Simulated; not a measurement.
The reference is BaZrO3 in the cubic perovskite structure (space group Pm-3m, No. 221).

```xyz
5
Lattice="4.2272 0.0000 0.0000 0.0000 4.2272 0.0000 0.0000 0.0000 4.2272" Properties=species:S:1:pos:R:3 pbc="T T T"
Ba     0.0000     0.0000     0.0000
Zr     2.1136     2.1136     2.1136
O      0.0000     2.1136     2.1136
O      2.1136     2.1136     0.0000
O      2.1136     0.0000     2.1136
```

Cartesian axes are those of the cell as printed.

Method: PBE (PAW, spin-orbit coupling left out).

Base values:

The band gap comes out as 3.18 eV.

One thing is altered: uniaxial strain ε_zz = −2.08 %, all other strain components held at zero, atoms relaxed at fixed cell.

Q: Estimate the effect on the band gap and energy relative to the base.

A: The band gap falls by 0.02 eV (3.18 eV → 3.16 eV); the energy rises by 6.4 meV/atom.

No phonon test of stability was made.
